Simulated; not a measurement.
## CsSnI3, pressure series

The reference is CsSnI3 in the cubic perovskite structure (space group Pm-3m, No. 221; a = 6.031 Å).

Cell and atoms are relaxed at each pressure.

Method: LDA, PAW, cutoff 420 eV, without spin-orbit coupling.

Notes on the quantities. enthalpy: H = E + PV relative to the base's energy.

```tsv
case	band gap	density	enthalpy
base	zero	4.79 g/cm³	–
pressure −2 GPa	0.47 eV	[?]	-0.58 eV/atom
pressure −1 GPa	0.16 eV	[?]	-0.28 eV/atom
pressure 0.3 GPa	zero	4.85 g/cm³	+0.08 eV/atom
pressure 0.7 GPa	zero	4.94 g/cm³	+0.19 eV/atom
pressure 1.5 GPa	zero	[?]	+0.40 eV/atom
pressure 3 GPa	zero	[?]	+0.77 eV/atom
pressure 5 GPa	zero	5.62 g/cm³	+1.25 eV/atom
pressure 7.5 GPa	zero	5.93 g/cm³	+1.82 eV/atom
pressure 10 GPa	zero	6.19 g/cm³	+2.36 eV/atom
```

Q: What belongs in the blanks?

A: 
- pressure −2 GPa, density: 4.22 g/cm³
- pressure −1 GPa, density: 4.54 g/cm³
- pressure 1.5 GPa, density: 5.09 g/cm³
- pressure 3 GPa, density: 5.34 g/cm³

Spin-orbit coupling, missing from the scalar runs, can matter with I. Load acts through the strain it causes; cell and atoms are relaxed under it. No phonon test of stability was made. Competing high-pressure phases were not computed. The final runs are not spin-polarised. Many cubic perovskites are stable only at high temperature; tilts and polar distortions were not tested. The zero or small gap of CsSnI3 can change with the level of theory.
